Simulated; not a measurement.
Start of a relaxation of Cd(Se,Te) alloy cell Cd8Se3Te5 (zinc blende start), prepared with a machine-learned potential:

```xyz
32
Lattice="-6.4710 6.4711 6.4709 6.4711 -6.4710 6.4709 6.4709 6.4708 -6.4708" Properties=species:S:1:pos:R:3 pbc="T T T"
Cd     6.3110     3.2453    -3.2469
Cd     6.3962     0.0740    -0.0753
Cd     6.4842    -3.3979     3.2247
Cd     3.3956     6.4603    -3.2462
Cd    -0.0747    -0.0930    -0.0786
Cd     3.3108     3.1577    -0.0772
Cd     3.2243    -0.0099     3.2248
Cd     6.5669     3.3317     3.3116
Cd     3.3117    -3.3090     6.3977
Cd     0.0083     6.4612     0.0112
Cd    -0.0769     3.1590     3.3114
Cd     3.3123     6.5467     3.3126
Cd     0.0089     0.1588     6.4809
Cd     3.2271     3.2461     6.6506
Cd    -3.3308     6.5484     3.3131
Cd    -3.2450     3.2461     6.3123
Te     1.5473    -1.6373     4.8758
Te     8.1180     1.5957     1.6389
Te     1.6451     4.8258    -1.6881
Se    -1.6386     1.5958     4.8732
Te     1.5491     1.5909     1.5491
Te     4.8819     4.8822     1.5966
Te     4.8318     1.6883     4.8815
Se    -4.8340     4.9261     4.8744
Te    -1.6883     4.8737     1.6862
Te     1.6376     8.1604     1.6377
Te     1.6379     4.8322     4.8835
Se     4.9243    -4.8837     4.8740
Se     1.6387     1.5944     8.1197
Se     4.8752     4.8755    -4.8764
Se     4.8212     1.5947    -1.6897
Te     4.8746    -1.6882     1.5895
```

All values below come from PBE (plane waves to 420 eV, PAW). No spin–orbit coupling. Its k-point mesh 3×3×3, Fermi–Dirac width 0.01 eV.

Held fixed: nothing of the cell; free forces relaxed under 0.03 eV/Å.

What does it relax into, and how much energy is released?

The energy falls by 0.037 eV, and the end has space group P1.

```xyz
32
Lattice="-6.4586 6.4576 6.4582 6.4578 -6.4568 6.4566 6.4584 6.4566 -6.4574" Properties=species:S:1:pos:R:3 pbc="T T T"
Cd     6.3076     3.2384    -3.2393
Cd     6.3712     0.1011    -0.0746
Cd     6.4504    -3.3663     3.2225
Cd     3.3841     6.4522    -3.2387
Cd    -0.0722    -0.1140    -0.0550
Cd     3.3075     3.1652    -0.0354
Cd     3.2364    -0.0112     3.2221
Cd     6.5592     3.3133     3.2915
Cd     3.3142    -3.3019     6.3571
Cd     0.0269     6.4154     0.0115
Cd    -0.0515     3.1652     3.2957
Cd     3.2772     6.5203     3.2937
Cd     0.0238     0.1682     6.4675
Cd     3.2009     3.2397     6.6467
Cd    -3.3282     6.5174     3.2879
Cd    -3.2525     3.2405     6.2909
Te     1.5645    -1.6180     4.8503
Te     8.1143     1.6103     1.6136
Te     1.6602     4.7999    -1.6661
Se    -1.6172     1.6127     4.8467
Te     1.5663     1.5726     1.5678
Te     4.8878     4.8879     1.6119
Te     4.8420     1.6654     4.8902
Se    -4.8418     4.8941     4.8481
Te    -1.6657     4.8412     1.6599
Te     1.6180     8.1230     1.6177
Te     1.6148     4.8424     4.8906
Se     4.8967    -4.8961     4.8437
Se     1.6136     1.6138     8.1177
Se     4.8434     4.8433    -4.8442
Se     4.7914     1.6150    -1.6694
Te     4.8479    -1.6618     1.5663
```
